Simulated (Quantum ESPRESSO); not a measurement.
Output of a Quantum ESPRESSO run (abridged):

```
     G-vector sticks info
     --------------------
     sticks:   dense  smooth     PW     G-vecs:    dense   smooth      PW
     Sum        2093    1039    331                67093    23689    4267

     bravais-lattice index     =           11
     lattice parameter (alat)  =       6.5422  a.u.
     unit-cell volume          =     694.3747 (a.u.)^3
     number of atoms/cell      =            6
     number of atomic types    =            3
     number of electrons       =        48.00
     number of Kohn-Sham states=           29
     kinetic-energy cutoff     =      40.0000  Ry
     charge density cutoff     =     320.0000  Ry
     scf convergence threshold =      1.0E-09
     mixing beta               =       0.7000
     number of iterations used =            8  plain     mixing
     Exchange-correlation= SLA  PZ   NOGX NOGC
                           (   1   1   0   0   0   0   0)

     crystal axes: (cart. coord. in units of alat)
               a(1) = (   0.500000   0.696274   1.780763 )
               a(2) = (  -0.500000   0.696274   1.780763 )
               a(3) = (  -0.500000  -0.696274   1.780763 )

     reciprocal axes: (cart. coord. in units 2 pi/alat)
               b(1) = (  1.000000  0.000000  0.280779 )
               b(2) = ( -1.000000  0.718108  0.000000 )
               b(3) = (  0.000000 -0.718108  0.280779 )

     ./nb_lda_v1.uspp.F.UPF
     Pseudo is Ultrasoft + core correction, Zval = 13.0
     Using radial grid of  887 points,  6 beta functions with:
     Q(r) pseudized with  6 coefficients,  rinner =    1.000   1.000   1.000
                                                       1.000   1.000

     ./p_lda_v1.5.uspp.F.UPF
     Pseudo is Ultrasoft + core correction, Zval =  5.0
     Using radial grid of  903 points,  6 beta functions with:
     Q(r) pseudized with  8 coefficients,  rinner =    1.300   1.300   1.300
                                                       1.300   1.300

     ./se_lda_v1.uspp.F.UPF
     Pseudo is Ultrasoft + core correction, Zval =  6.0
     Using radial grid of  877 points,  6 beta functions with:
     Q(r) pseudized with  8 coefficients,  rinner =    1.300   1.300   1.300
                                                       1.300   1.300

     atomic species   valence    mass     pseudopotential
     Nb               13.00    92.90640     Nb( 1.00)
     P                 5.00    30.97380     P ( 1.00)
     Se                6.00    78.97100     Se( 1.00)

      8 Sym. Ops., with inversion, found

   Cartesian axes

     site n.     atom                  positions (alat units)
         1        Nb     tau(   1) = (  -0.5000000   0.0000000   1.3576534  )
         2        Nb     tau(   2) = (   0.0000000  -0.6962738   0.4231092  )
         3        P      tau(   3) = (  -0.5000000  -0.3077530   0.0000000  )
         4        P      tau(   4) = (   0.0000000  -0.3885208   1.7807626  )
         5        Se     tau(   5) = (   0.0000000   0.0000000   2.8100433  )
         6        Se     tau(   6) = (   0.0000000   0.0000000   0.7514818  )

     number of k points=    46  Fermi-Dirac smearing, width (Ry)=  0.0073
                       cart. coord. in units 2pi/alat
        k(    1) = (   0.0000000   0.0000000   0.0000000), wk =   0.0092593
        k(    2) = (   0.0000000  -0.1196847   0.0467964), wk =   0.0370370
        k(    3) = (   0.0000000  -0.2393694   0.0935929), wk =   0.0370370
   [... 43 lines left out ...]

     Dense  grid:    67093 G-vectors     FFT dimensions: (  75,  75,  75)

     Smooth grid:    23689 G-vectors     FFT dimensions: (  54,  54,  54)

     Initial potential from superposition of free atoms

     starting charge      47.9953, renormalised to      48.0000

     Self-consistent Calculation

     iteration #  1     ecut=    40.00 Ry     beta= 0.70
     Davidson diagonalization with overlap
     ethr =  1.00E-02,  avg # of iterations =  2.3

     total energy              =    -353.66144307 Ry
     estimated scf accuracy    <       0.71278087 Ry

     iteration #  2     ecut=    40.00 Ry     beta= 0.70
     Davidson diagonalization with overlap
     ethr =  1.48E-03,  avg # of iterations =  5.0

     total energy              =    -353.32697881 Ry
     estimated scf accuracy    <       4.19150718 Ry

     iteration #  3     ecut=    40.00 Ry     beta= 0.70
     Davidson diagonalization with overlap
     ethr =  1.48E-03,  avg # of iterations =  4.2

     total energy              =    -354.03053295 Ry
     estimated scf accuracy    <       0.08557621 Ry

   [... 7 blocks of this kind left out ...]

     iteration # 11     ecut=    40.00 Ry     beta= 0.70
     Davidson diagonalization with overlap
     ethr =  1.20E-10,  avg # of iterations =  5.1

     total energy              =    -354.04191679 Ry
     estimated scf accuracy    <          5.2E-09 Ry

     iteration # 12     ecut=    40.00 Ry     beta= 0.70
     Davidson diagonalization with overlap
     ethr =  1.08E-11,  avg # of iterations =  4.8

     End of self-consistent calculation

          k = 0.0000 0.0000 0.0000 (  2961 PWs)   bands (ev):

   -42.4424 -42.4002 -18.7367 -18.6691 -18.6266 -18.5169 -18.4715 -18.3146
    -2.4122   0.0112   0.1074   4.5319   5.5722   6.1555   6.6653   9.3589
     9.3932   9.8931  10.8347  11.1412  11.3508  11.3688  11.8876  12.9694
    13.2348  13.5381  14.1898  15.0445  15.0785

          k = 0.0000-0.1197 0.0468 (  2954 PWs)   bands (ev):

   -42.4422 -42.4003 -18.7340 -18.6726 -18.6276 -18.5173 -18.4710 -18.3176
    -2.2415  -0.1454   0.1756   3.4784   5.9958   6.7830   7.3243   9.4051
     9.4289   9.9575  10.6690  10.8255  11.1003  11.1557  11.6160  12.9595
    13.2700  13.4659  14.4919  14.6171  15.0218

   [... 44 blocks of this kind left out ...]

     the Fermi energy is    13.1165 ev

!    total energy              =    -354.04191679 Ry
     estimated scf accuracy    <          5.8E-10 Ry
     smearing contrib. (-TS)   =      -0.00794122 Ry
     internal energy E=F+TS    =    -354.03397557 Ry

     The total energy is F=E-TS. E is the sum of the following terms:
     one-electron contribution =     -54.46971529 Ry
     hartree contribution      =      51.25371512 Ry
     xc contribution           =    -107.45255332 Ry
     ewald contribution        =    -243.36542206 Ry

     convergence has been achieved in  12 iterations

     Forces acting on atoms (cartesian axes, Ry/au):

     atom    1 type  1   force =     0.00000000    0.00000000    0.02639215
     atom    2 type  1   force =     0.00000000    0.00000000   -0.02639215
     atom    3 type  2   force =     0.00000000   -0.06843463    0.00000000
     atom    4 type  2   force =     0.00000000    0.06843463    0.00000000
     atom    5 type  3   force =     0.00000000    0.00000000   -0.01229225
     atom    6 type  3   force =     0.00000000    0.00000000    0.01229225

     Total force =     0.105176     Total SCF correction =     0.000045

          total   stress  (Ry/bohr**3)                   (kbar)     P=      -44.92
  -0.00043490  -0.00000000   0.00000000          -63.98       -0.00        0.00
  -0.00000000  -0.00020441  -0.00000000           -0.00      -30.07       -0.00
  -0.00000000   0.00000000  -0.00027687           -0.00        0.00      -40.73

   JOB DONE.
```

Q: Reconstruct the input of this run.

A: Other spellings and defaults could give the same log, and not every line can be read from it. The input that was run (DFT, LDA (PZ), plane waves, GBRV 1.5 ultrasoft (LDA) pseudopotentials):

```fortran
&control
 calculation = 'scf'
 prefix = 'nbpse'
 outdir = './tmp/'
 pseudo_dir = './'
 tprnfor = .true.
 tstress = .true.
/
&system
 ibrav = 11
 A = 3.4620000000
 B = 4.8210000000
 C = 12.3300000000
 nat = 6
 ntyp = 3
 ecutwfc = 40
 ecutrho = 320
 occupations = 'smearing'
 smearing = 'fd'
 degauss = 0.0073499
/
&electrons
 conv_thr = 1.0d-9
/
ATOMIC_SPECIES
Nb    92.9064  nb_lda_v1.uspp.F.UPF
P     30.9738  p_lda_v1.5.uspp.F.UPF
Se    78.9710  se_lda_v1.uspp.F.UPF
ATOMIC_POSITIONS crystal
Nb   -0.1188000000    0.5000000000    0.3812000000
Nb    0.1188000000   -0.5000000000    0.6188000000
P    -0.5000000000    0.2790000000    0.2210000000
P     0.5000000000   -0.2790000000    0.7790000000
Se    0.7890000000    0.0000000000    0.7890000000
Se    0.2110000000    0.0000000000    0.2110000000
K_POINTS automatic
6 6 6  0 0 0
```

The starting cell comes from a database of published, mostly measured structures (it also holds non-ambient and calculated ones), without a prior relaxation at this level. Spin polarisation is off. With a pressure of about -4 GPa the cell is away from its equilibrium volume at this level. Forces in this geometry exceed 1 eV/Å.
